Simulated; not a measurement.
Reference: OsO2 (P4_2/mnm), PBEsol, DFPT electron-phonon coupling, linearised Boltzmann equation (plane waves, PAW, scalar-relativistic); geometry: relaxed with this functional, without spin-orbit coupling.

```
OsO2
1.0
    4.45449     0.00000     0.00000
    0.00000     4.45449     0.00000
    0.00000     0.00000     3.18059
Os O
2 4
Direct
  0.00000   0.00000   0.00000
  0.50000   0.50000   0.50000
  0.30879   0.30879   0.00000
  0.69121   0.69121   0.00000
  0.19121   0.80879   0.50000
  0.80879   0.19121   0.50000
```

| Property | Result |
|---|---|
| resistivity at 300 K | 30 μΩ·cm |
| mean free path at 300 K | 6.8 nm |

### Question
Replace Os by Ir on the same sites and relax. What happens?

### Answer
IrO2 (P4_2/mnm): volume per atom 10.5 to 10.5 Å³; resistivity at 300 K falls (30 μΩ·cm to 8.4 μΩ·cm); mean free path at 300 K rises (6.8 nm to 16.3 nm).

Moves up to 16 % count as about the same. Metals; harmonic phonons alone scatter; means over directions. The mean free path is weighted by the current that each state carries. Halving the electron mesh moves these values by up to 11 %; q meshes are mostly untested. Some of the runs warned that the eigensolver left states short of its tolerance. Spin-orbit coupling is left out.

Formula and space group known from diffraction (Crystallography Open Database), not checked to be the room-temperature form: OsO2 (P4_2/mnm). The missing spin-orbit coupling matters most for IrO2 (P4_2/mnm), OsO2 (P4_2/mnm).
